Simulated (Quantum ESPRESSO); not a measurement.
# Sensitivity of a calculation on Be (P1, 4 atoms in the cell) to its settings

```xyz
4
Lattice="2.2700 0.0000 0.0000 -1.1350 1.9659 0.0000 0.0000 0.0000 7.3038" Properties=species:S:1:pos:R:3 pbc="T T T"
Be    -0.0412     0.0896     0.0107
Be     0.0318    -0.1012     3.5921
Be     0.0531     1.3313     1.8531
Be     1.0913     0.6462     5.4998
```

Base run A: PBE, PSlibrary ultrasoft (PBE) pseudopotentials in Quantum ESPRESSO, self-consistent single point.

Its settings: ecutwfc = 40 Ry; ecutrho = 240 Ry; occupations = smearing; smearing = fd; degauss = 0.0073499 Ry; potentials = {Be: Be.pbe-n-rrkjus_psl.1.0.0.UPF}; K_POINTS = automatic 20 20 6 1 1 1; conv_thr = 1e-10 Ry; mixing_beta = 0.4.

The starting cell was generated: these elements placed on a structure prototype, without a prior relaxation; it need not be a known phase or ordering of this composition. Its atoms were displaced at random from the sites of space group no. 194. In the base run, with a pressure of about -3 GPa the cell is away from its equilibrium volume at this level.

ΔF is the free energy per atom less that of run A. 

Runs:
- B: ecutwfc: 40 Ry → 46 Ry; ecutrho: 240 Ry → 276 Ry
- C: nosym: default → true
- D: K_POINTS: automatic 20 20 6 1 1 1 → automatic 22 22 6 1 1 1
- E: degauss: 0.0073499 Ry → 0.036749 Ry
- F: conv_thr: 1e-10 Ry → 7.3e-07 Ry

```tsv
run	ΔF (meV/atom)	pressure (GPa)	largest force (eV/Å)	k-points
A	0.00	-3.32	0.712	3600
B	-0.23	-3.29	0.712	3600
C	-0.04	-3.32	0.713	1200
D	0.18	-3.31	0.710	4356
E	-46.4	-1.75	0.688	3600
F	0.00	-3.32	0.711	3600
```

Run E against A: The free energy falls by 46.4 meV/atom, the pressure goes from -3.32 to -1.75 GPa and the largest force goes from 0.712 to 0.688 eV/Å.

Run F against A: The free energy stays essentially unchanged (within 1 meV/atom), the pressure stays at -3.32 GPa and the largest force hardly changes (0.712 to 0.711 eV/Å).
